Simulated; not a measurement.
A computed series for Ag2S: pressure series

Take Ag$_{2}$S in the anti-fluorite structure (space group Fm-3m, No. 225; a model cell, its experimental status unchecked) as the base.

```
CELL_PARAMETERS angstrom
      0.00000     3.09565     3.09565
      3.09565     0.00000     3.09565
      3.09565     3.09565     0.00000
ATOMIC_POSITIONS crystal
  S  0.00000 0.00000 0.00000
  Ag 0.25000 0.25000 0.25000
  Ag 0.75000 0.75000 0.75000
```

Cell and atoms are relaxed at each pressure.

The values are results of r2SCAN/PAW, no spin-orbit coupling, not measurements.

| pressure (GPa) | volume per atom (Å³/atom) |
|---|---|
| -2 | 20.380 |
| -1 | 20.065 |
| 0 | 19.777 |
| 7 | 18.275 |
| 15 | 17.130 |
| 30 | ? |
| 50 | 14.487 |
| 75 | 13.446 |
| 100 | 12.690 |

Task: Fit the third-order Birch–Murnaghan form P(V) = (3B₀/2)[(V₀/V)^(7/3) − (V₀/V)^(5/3)]·[1 + (3/4)(B₀′ − 4)((V₀/V)^(2/3) − 1)] (squares taken in P) to the rows shown and predict the withheld row.

Result: Least squares on the printed values gives V₀ = 19.777 Å³/atom, B₀ = 72.8 GPa, B₀′ = 5.0; this predicts 15.714 Å³/atom, and the run gives 15.712 Å³/atom, 0.002 lower.

The mesh was chosen for an insulator and is coarse for the gapless case. Load acts through the strain it causes; cell and atoms are relaxed under it. No phonon test of stability was made. Competing high-pressure phases were not computed. All final runs are without spin polarisation. This is not the structure that Ag2S has at room temperature and ambient pressure.
